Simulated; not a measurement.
This concerns the surface energy of the Ta(110) slab, the mean of its two faces. Reaction: 6 Ta (bcc) → cell A.

Cell A: a slab of Ta (bcc, Im-3m) cut along (110), 6 atoms, oblique cell of 2.88 × 4.70 Å (7.8 Å²), symmetry Cmme, 11.5 Å thick under 16 Å of vacuum, in-plane vectors held at the crystal's; planes from bottom to top: Ta × 6; all atoms within 0.5 Å of the crystal's sites, so no reconstruction; spin state with PBE: run without spin, k-point mesh 27×17×1.
```
Ta
1.0
    2.87558     0.00000     0.00000
   -3.83411     2.71112     0.00000
    0.00000     0.00000    27.73951
Ta
6
Direct
  0.00000   0.25000   0.29216
  0.00000   0.75000   0.37303
  0.00000   0.25000   0.45772
  0.00000   0.75000   0.54228
  0.00000   0.25000   0.62697
  0.00000   0.75000   0.70784
```

Reference: Ta (bcc, Im-3m), 1 atom in the cell, a perfect crystal on lattice vectors that match the other cells', k-point mesh 27×17×20 on the run's own vectors.

Computed with an electronic-structure code (plane waves, PAW), its PAW set soft_1, cutoff 420 eV, 500 eV for r2SCAN. The structures are at rest with PBE, within the held lattices; other levels are single points on them. Neutral cells; Fermi-Dirac smearing of at most 0.10 eV in the solids, energies taken to zero width. The lattices are those relaxed with PBE, so at other levels the solids can be strained, which adds to the spread. A dispersion term (D3(BJ), or D4 for r2SCAN) was computed beside these levels and is taken off wherever the name lacks it. Nuclei at rest; no vibrational terms. The structures are the rest points that the relaxations reached, not proven lowest. Spin-orbit coupling is left out. Values are for these cell sizes.

Question: What value does r2SCAN give?

Answer: 2.57 J/m², for 6 Ta (bcc) → cell A.

Question: List the value at PBE+D3(BJ) and r2SCAN+D4, and say how far these and r2SCAN part.

Answer: 
```tsv
Method	value (J/m²)	less r2SCAN
PBE+D3(BJ)	3.10	0.53
r2SCAN+D4	2.70	0.13
```

These three levels span 0.53 J/m², from r2SCAN (2.57) to PBE+D3(BJ) (3.10). PBE without its dispersion term is not among them.

The program is a quantum-chemistry and plane-wave code.
